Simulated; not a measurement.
A junction of MgSe and CdSe (zinc blende or diamond type) with the (001) plane, the lattice of CdSe, plain interfaces has a valence offset of +0.60 eV and a conduction offset of -1.26 eV (CdSe less MgSe; cell of 6/6 layers).

Plane-wave PAW runs of the program at 420 eV without spin–orbit coupling: superlattices relaxed at PBE give the line-up of the potential, and HSE06 the edges of the strained bulks, on coarser meshes and at the points of PBE's edges. Conduction edges are the lowest valleys, and lattices are PBE's, which mostly lie over measured ones. Materials are held in the type named, stable or not, and perovskites are cubic and untilted by symmetry.

The pair is picked from cases where an offset moves by 0.05 eV or more; larger jumps than 0.2 eV per 1 % of strain, or 0.6 eV, are left out as doubtful line-ups.

Problem. How do they change on going to the lattice of InP, all else kept?

Solution. The valence offset moves by +0.27 eV to +0.87 eV, and the conduction offset stays within 0.05 eV, at -1.30 eV.
